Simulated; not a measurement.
DFT, PBE, plane waves, the program's default PAW files: rock-salt MgO (Mg32O32), 64 atoms. Basis and mesh were picked for this test and aren't claimed converged.

```yaml
cell: 8.42, 8.42, 8.42 Å; 90, 90, 90°
task: single point
k mesh: 4×4×4
hamiltonian.xc: pbe
kind_of_files: paw
scf.occupations.method: fixed
output.forces: true
memory maximum (--max-ram): 200GiB
accuracy: medium (default)
basis.precision: auto (default)
basis.xc_grid: 2 (default)
scf.eigensolver.kind: auto (default)
scf.mixing.algorithm: auto (default)
scf.mixing.preconditioner: auto (default)
scf.convergence.dr2_threshold: 5.97799e-07 (default)
scf.lower_state_search: light (default)
k-points after symmetry: 10
bands_at_the_start: 320
electrons: 512
plane waves at Γ: 11753
cutoff (eV): 420
FFT grid: 60×60×60
symmetry_operations: 1536
```

Machine: one whole node, Arm Neoverse V2, 96 cores on 1 socket, no SMT, 1 L3 cache group.

Run on 32 threads, it takes 5.5 s from launch to exit:

```bash
OMP_NUM_THREADS=32 DFT_TIMINGS=1 dft run --backend cpu --threads 32 --max-ram 200GiB --events-out run.ndjson --runs-dir run.runs --progress --plain run.yaml
```

From its output:

```
precision: basis.precision auto
Crystal: 64 atoms, lattice volume = 597.799 Å³
Basis set: ecut = 420 eV, 11753 PW (Γ), exchange–correlation on 120×120×120 points (8 copies of the dense FFT grid, shifted against one another)
Bands: 320, of which v1, the nominal top of the filled ones, is band 256 counted from 1 (255 counted from 0)
Symmetry: 1536 space group operations
k-points: 10 of 64
Initial density: superposition of atomic densities (neutral atoms: chi_scale 0, normalization atom), corrected by the library's trained network
Initial wavefunctions: pseudopotential atomic-orbital guess
Eigensolver: davidson (7 slots)
Real-arithmetic eigensolve: used at every k-point from the start
Memory: 7.63 GiB modelled of 181.82 GiB budget (scf loop, 4 %)
Memory: 2.24 GiB modelled of 181.82 GiB budget (cold-start seed, 1 %)
Memory: 3.94 GiB modelled of 181.82 GiB budget (energy derivatives, 2 %)
all-band conjugate gradients solve this SCF's bands
preconditioner: auto → Resta
...
── phase timings ───────────────────────
phase                  total
diag                  4.480s
forces                0.283s
complement_search     0.228s
density               0.194s
potential             0.043s
mixing                0.007s
xc_out                0.006s
energy_assemble       0.002s
energy                0.001s
paw_out               0.001s
fermi                 0.000s
hubbard               0.000s
efg                   0.000s
work_function         0.000s
charged_cell          0.000s
Σ                     5.246s
```

Each time is the median wall time of two to five repeats, run one at a time on the otherwise empty machine; start-up is included. Processes are pinned to neighbouring cores unless said otherwise. Build: release build for Arm (Neoverse V2), one process with threads. Other compilers and libraries give other times. Scratch files lie in a memory file system.

### Question
What holds this run back, and which change relieves it on the same cores with the result kept within 1.0 meV/atom in energy?

### Answer
The largest part is band solves (diag), 82 % of the time from launch to exit. The iterations made 38378 applications of H to a band, on 10 k-points in 7 slots. One change that relieves it (others may too): going from kpoints.mp_grid.shift = not set to kpoints.mp_grid.shift = [0.5, 0.5, 0.5], the fastest of the measured ones that keep the result: 5.5 s to 2.4 s (2.2× as fast). The largest move is in band solves (diag): 4.5 s to 1.8 s. The band solves carry the change: the iterations make 38378 against 15265 applications of H to a band, at 0.12 against 0.12 ms of diag time each (k-points 10 to 4). What the program resolved moves too: eigensolver slots from 7 to 4. Applications of H to a band go from 38878 to 15465. These two results differ by: energy 0.018 meV/atom. Others tried: kpoints.mp_grid.shift = not set, crystal.symmetry.detect = false (22 s). 1 planned setting was not run, for want of time.

Keys are those of the program.
